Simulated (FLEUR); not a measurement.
FLEUR run on InN (P6_3mc, 4 atoms in the cell): self-consistent single point.

Level of theory: LDA (Perdew-Zunger), all-electron FLAPW (FLEUR), scalar-relativistic valence.

```xyz
4
Lattice="3.5588 0.0000 0.0000 -1.7794 3.0820 0.0000 0.0000 0.0000 5.7457" Properties=species:S:1:pos:R:3 pbc="T T T"
In     1.7794     1.0273     2.8756
In     0.0000     2.0547     0.0028
N      1.7794     1.0273     5.0535
N      0.0000     2.0547     2.1806
```

Reference input (self-consistent single point, DFT, PBE, all-electron FLAPW (FLEUR), scalar-relativistic valence): Kmax = 4.4 1/bohr; GmaxXC = 17.6 1/bohr; xcFunctional = pbe; jspins = 1; l_soc = F; mode = hist; fermiSmearingEnergy = 0.00367493 Htr; mesh (inpgen div1-3) = 7 7 4; inpgen gamma flag = true; Gmax = 17.6 1/bohr; numbands = 0; maxIterBroyd = 15. This run's input differs from it in these lines:

```diff
@@ -16,2 +16,3 @@
 &comp jspins=1 /
+&exco xctyp='pz' /
 &kpt div1=7 div2=7 div3=4 gamma=t /
@@ -28,3 +29,3 @@
       <coreElectrons ctail="T" frcor="F" kcrel="0" coretail_lmax="0"/>
-      <xcFunctional name="pbe" relativisticCorrections="F"/>
+      <xcFunctional name="pz" relativisticCorrections="F"/>
       <magnetism jspins="1"/>
```

Output (repeated stretches shortened):

```
 Iteration:     1   Distance:      21.66894529 me/bohr^3
 Iteration:     2   Distance:      18.17021535 me/bohr^3
 Iteration:     3   Distance:       7.15101524 me/bohr^3
 Iteration:     4   Distance:       4.20686808 me/bohr^3
 Iteration:     5   Distance:       1.32123295 me/bohr^3
   [... 6 lines left out ...]
 Iteration:    12   Distance:       0.00070060 me/bohr^3
 Iteration:    13   Distance:       0.00009651 me/bohr^3
 Iteration:    14   Distance:       0.00008747 me/bohr^3
 Iteration:    15   Distance:       0.00000434 me/bohr^3
 Reset of history
 Run finished successfully
 Stop message:
   Structural relaxation: new displacements generated

[file out, last iteration]
             iter=     16
[...]
          total density-effective poten   -1.9580748783E+04
          total charge density-energy d   -3.2260399850E+02
 Updated energy parameters for spin:           1
[...]
 fermi energy and band-weighting factors:

[...]
FERMIE:
          first approx. to ef    (T=0)  :   0.241560 htr   (energy of the highest occ. eigenvalue)
          number of occ. states  (T=0)  :        432
          first approx. to seigv (T=0)  :  -3.917885 htr
          sum of weights of occ. states :  18.000000
          sum of semicore charge        :   0.000000 e
FERHIS:  Fermi-Energy by histogram:
          bandgap                     :   0.000000 htr
   [... lines left out ...]
          charge neutrality (T=0)     :   0.000000    (zero if the highest occ. eigenvalue is "entirely" occupied)
     EF_NEWTON:  Adjust Fermi-Energy by Newton-Method.
 Direct bandgap for spin            1 :    4.9641284954334619E-002  Htr
 ---->    free energy=                    -11865.0393293713 htr
   [... lines left out ...]
      extrapolation for T->0
 ---->    total electron energy=          -11865.0392508144 htr
 ***** TOTAL FORCES ON ATOMS *****
 TOTAL FORCE FOR ATOM TYPE=  1  X= -3.363   Y=  1.941   Z= -5.424
                       FX_TOT= 0.000000 FY_TOT= 0.000000 FZ_TOT= 0.000161
 TOTAL FORCE FOR ATOM TYPE=  2  X= -3.363   Y=  1.941   Z= -1.308
                       FX_TOT= 0.000000 FY_TOT= 0.000000 FZ_TOT=-0.000156
```

The run converged in 15 iterations. FLEUR gives forces in its relaxation mode, with a further iteration, so its stop message speaks of a relaxation. Against the reference run the largest force goes from 0.002 to 0.008 eV/Å.

The starting cell comes from a database of computed structures (which also holds hypothetical and non-ambient phases and stackings), without a prior relaxation at this level. Its lattice was rescaled by a random factor within 2.5 % of one. Values depend on the basis (sphere radii, cutoffs, local orbitals), which need not be converged. No gap is read from this output. The log's line on a gap gives a spacing of levels on this mesh, which the program prints for metals too.

Cost on one core of a shared machine: roughly 4 min.
